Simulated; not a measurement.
**GaSb, response to strain**

Consider GaSb in the zinc blende structure (space group F-43m, No. 216; a = 6.0488 Å). Axes: x, y, z lie along the cube axes.

Strains are applied to the cell and any free atomic positions relax; under biaxial strain the out-of-plane vector relaxes too.

Method: LDA (plane waves to 420 eV, PAW, no spin-orbit coupling).

Candidates:
(a) biaxial strain −1.25 %, plane normal [111], relaxed out of plane
(b) biaxial strain −2.08 %, plane normal [111], relaxed out of plane
(c) biaxial strain −0.83 %, plane normal [111], relaxed out of plane

Problem. Order them by out-of-plane strain, highest first.

Solution. (b) biaxial strain −2.08 %, plane normal [111], relaxed out of plane (+1.05 %), (a) biaxial strain −1.25 %, plane normal [111], relaxed out of plane (+0.62 %), (c) biaxial strain −0.83 %, plane normal [111], relaxed out of plane (+0.41 %)

Stability against distortions was not tested.

The program is a first-principles code.
